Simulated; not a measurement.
wurtzite CdSe, (10-10) cell, strained to InP (held in plane at the lattice of InP): strain -4.00 and -3.53 % in plane, +4.07 % along the normal after relaxing.

```yaml
crystal:
  lattice:
    - [4.20770, 0.00000, 0.00000]
    - [0.00000, 6.90156, 0.00000]
    - [0.00000, 0.00000, 7.89963]
  atoms:
    - { symbol: Cd, position: [0.00000, 0.99627, 0.00318] }
    - { symbol: Se, position: [0.00000, 0.37973, 0.98633] }
    - { symbol: Cd, position: [0.50000, 0.49627, 0.16348] }
    - { symbol: Se, position: [0.50000, 0.87973, 0.18034] }
    - { symbol: Cd, position: [0.50000, 0.99627, 0.50318] }
    - { symbol: Se, position: [0.50000, 0.37973, 0.48633] }
    - { symbol: Cd, position: [0.00000, 0.49627, 0.66348] }
    - { symbol: Se, position: [0.00000, 0.87973, 0.68034] }
```

Methods: PBE (plane waves to 420 eV, PAW); HSE06 with spin-orbit coupling (plane waves to 420 eV, PAW). Geometries and values that name no level are of the first. Values not marked SOC have no spin–orbit coupling; PBE gaps are too small against experiment. Its k-point mesh 7×5×4, Fermi–Dirac width 0.01 eV. HSE06 ran on meshes of its own (4×3×2); its edges and gaps are taken over the mesh and over extra points off it, mostly where PBE has its edges.

All levels ran on one geometry.

```
level       mesh  gap (eV)  valence edge over the mean potential (eV)  conduction edge (eV)
---------  -----  --------  -----------------------------------------  --------------------
PBE        7×5×4      0.50                                       0.71                  1.21
HSE06+SOC  4×3×2         ?                                          ?                     ?
```

Q: What belongs in the gaps?

A: 
- HSE06+SOC, gap (eV): 1.32
- HSE06+SOC, valence edge over the mean potential (eV): 0.25
- HSE06+SOC, conduction edge (eV): 1.57
